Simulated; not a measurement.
Worked calculations on one periodic cell of amorphous boron nitride (B120N120): B120N120, 240 atoms, volume 2002.3 Å³, made by a melt-quench on the CHGNet potential and relaxed with DFT. N atoms were pushed apart under 1.9 Å during the dynamics, to hinder bonds among them. It is a model cell: composition and starting density were chosen by hand, and all elements were melted together. These are PBE-D3(BJ), scalar-relativistic without spin-orbit coupling (plane waves to 420 eV, PAW) values and carry that method's errors. Sampling: a 2×2×2 Γ-centred mesh; Fermi-Dirac width 0.02 eV; no spin polarisation. Its volume was relaxed, its shape was free, and it stands at a mean pressure of 0.0 GPa with stress components up to 0.0 GPa; the relaxation ran on the zone centre alone. Its density went from a set 2.59 to 2.47 g/cm³. The cell is small and was quenched far faster than a real film, so it is one sample of the glass.

Total energies at the same level (extrapolated to zero smearing): the glass cell -64986.572 eV at 0.0 GPa; zinc-blende BN, relaxed, -542.6941 eV for 2 atoms.

Q: How much energy would crystallisation to that phase release at 0 K?

A: Per atom: -64986.572/240 − (-542.6941/2) = -270.7774 − (-271.3471) = +0.5697 eV. A formula unit has 2 atoms, so this is 2 × 0.5697 = 1.139 eV, or 110 kJ/mol (1 eV = 96.485 kJ/mol). Read it as an upper bound for a slowly cooled glass; no measured value is set beside it.

Q: Count formal charges (B +3, N -3). What does the count lead one to expect at the Fermi level, and what does the calculation give?

A: 120 × (+3) + 120 × (-3) = 0. The charges balance, so the anion-derived valence states can be full and a gap can open. On this mesh the highest filled and lowest empty level lie 1.28 eV apart; localised defect or tail levels set that (at the zone centre the more localised edge state sits most on one N atom with neighbours B 1.42 Å, B 1.44 Å, B 1.47 Å), and the nearest spread-out levels lie 2.2 eV apart.
